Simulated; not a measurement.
Short convergence ladders for Rh (Fm-3m, 1 atom in the cell)

```xyz
1
Lattice="0.0000 1.9095 1.9095 1.9095 0.0000 1.9095 1.9095 1.9095 0.0000" Properties=species:S:1:pos:R:3 pbc="T T T"
Rh     0.0000     0.0000     0.0000
```

Base method: PBE (plane waves, PAW).

Base settings: basis.ecutwfc = 420 eV; kpoints.mp_grid.grid = 15 15 15; hamiltonian.xc = pbe; hamiltonian.pseudopotentials = {kind: paw} (the program's default PAW files); scf.occupations.method = fermi_dirac; scf.occupations.width = 0.1 eV.

The count of work is k-points × plane waves × bands × iterations; it is no time. 

**The width of Fermi-Dirac smearing**

In this ladder: kpoints.mp_grid.grid = 24 24 24.

Narrow widths need finer meshes than wide ones, so the last steps can hold mesh noise.

Only quantities that move along the ladder and can be compared are tabulated; pressure and forces are left out, as mesh noise rules them at narrow widths.

```tsv
scf.occupations.width	free energy less the last step's (meV/atom)	energy extrapolated to zero width less the last step's (meV/atom)
1 eV	-1890.18	-241.89
0.5 eV	-525.11	-37.16
0.3 eV	-183.54	-4.15
0.2 eV	-69.36	0.70
0.1 eV	0.00	0.00
```

Widest scf.occupations.width that holds the energy extrapolated to zero width within 2 meV/atom of the last step, with all finer ones: 0.2 eV; the step before is off by 4.1 meV/atom.

Widest scf.occupations.width that holds the free energy within 5 meV/atom: not settled: the last two steps still differ by 69 meV/atom, over half the tolerance, so the ladder does not show it.

The extrapolation to zero width removes most of the smearing's effect on the energy.

**The width of Methfessel-Paxton smearing**

In this ladder: kpoints.mp_grid.grid = 24 24 24; scf.occupations.method = methfessel_paxton.

Narrow widths need finer meshes than wide ones, so the last steps can hold mesh noise.

Only quantities that move along the ladder and can be compared are tabulated; pressure and forces are left out, as mesh noise rules them at narrow widths.

```tsv
scf.occupations.width	free energy less the last step's (meV/atom)
1 eV	-10.44
0.5 eV	3.57
0.3 eV	1.86
0.2 eV	1.01
0.1 eV	0.25
0.05 eV	0.00
```

Widest scf.occupations.width that holds the free energy within 0.5 meV/atom of the last step, with all finer ones: 0.1 eV; the step before is off by 1.0 meV/atom.

**The mesh under tetrahedron occupations**

In this ladder: scf.occupations.method = tetrahedron; scf.occupations.width = default.

Only quantities that move along the ladder and can be compared are tabulated.

```csv
kpoints.mp_grid.grid,free energy less the last step's (meV/atom),pressure (GPa),count of work / last
6 6 6,107.52,4.36,0.015
8 8 8,33.23,3.11,0.033
9 9 9,23.38,2.23,0.033
12 12 12,5.96,2.19,0.082
14 14 14,4.08,2.26,0.098
18 18 18,1.30,2.17,0.18
22 22 22,-0.08,2.19,0.31
28 28 28,0.06,2.19,0.59
34 34 34,0.00,2.19,1.0
```

Coarsest kpoints.mp_grid.grid that holds the pressure within 0.1 GPa of the last step, with all finer ones: 9 9 9, at 0.033 of the last step's count of work; the step before is off by 0.92 GPa.

Coarsest kpoints.mp_grid.grid that holds the free energy within 2 meV/atom of the last step, with all finer ones: 18 18 18, at 0.18 of the last step's count of work; the step before is off by 4.1 meV/atom.

On the base run: the starting cell has typed, rounded lattice constants, without a prior relaxation at this level. Its lattice was rescaled by up to half a per cent. Spin polarisation is off. The program's pressure includes its estimate of the finite-basis (Pulay) stress.

Left out of this page: 4 runs of the series outside the window shown, repeating another row's setting, or not comparable.

Keys are those of the program.
